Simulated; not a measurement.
Surface energy of the (311) surface of diamond in its 1x1 cell, relaxed from an ideal cut (the real face may reconstruct), outermost plane spacing 0.27 Å in the ideal cut (one of several cuts of this face), from a spin-polarised start, worked from total energies, which count from the potentials' own zero.

Method: PBE (plane waves to 420 eV, PAW).

Model: 22-atom slab, 11.0 Å thick at the start, 10x6x1 mesh, Fermi-Dirac 0.025 eV, dipole correction, all atoms relaxed; held to the part of the start's symmetry that mesh and held atoms allow; spin-polarised from one start with parallel moments (other orders not tried), no spin-orbit, no U. The slab shows no gap over 0.04 eV on its mesh. The starting moment vanished.

```json
[
 {"quantity": "slab, C22", "value": "-5509.8943 eV"},
 {"quantity": "bulk cell, C2, on the slab's in-plane mesh", "value": "-501.6157 eV"},
 {"quantity": "area of one face", "value": "10.577 Å²"}
]
```

**Question.** What surface energy follows, as the mean over the slab's two faces?

**Answer.** the slab holds N = 11 bulk cells, so E(slab) − N·E(bulk) = 7.879 eV. Divided by 2A = 21.15 Å² this is 372.5 meV/Å², and with 1 eV/Å² = 16.02 J/m², γ = 5.97 J/m².
